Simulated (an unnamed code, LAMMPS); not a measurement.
# Ge well of 8 atomic layers along [001] in random Si0.2Ge0.8, interfaces graded over 4 layers

Cell 17.11 × 17.11 × 45.88 Å, Si79Ge497, 576 atoms. Prepared with Tersoff's 1989 multicomponent potential (SiCGe.tersoff) in LAMMPS: minimisation of the atoms in a fixed cell, which this potential finds stretched (pressure -3.3 GPa). 

That structure was relaxed on for 2 steps in the same fixed cell, not to a full minimum, with PBE, support functions at accuracy medium on the grid of 370 eV run with the unnamed code. Basis: localised support functions (accuracy medium) on a full density matrix. k-points: zone centre alone; occupations: Fermi-Dirac, 0.010 eV; spin polarisation not allowed. No spin-orbit coupling.

Q: What does DFT change in the classical structure?

A: The energy falls by 0.4 meV an atom over 2 steps; atoms move by 0.016 Å root mean square, 0.04 Å at most. Forces of about 0.03 eV/Å remain on some atoms, so these are the first shifts towards the DFT minimum, not the whole difference between the two minima.
```tsv
quantity	classical minimum	after DFT steps
4-fold atoms (%)	100.0	100.0
spread of bond angles (°)	0.7	0.9
```
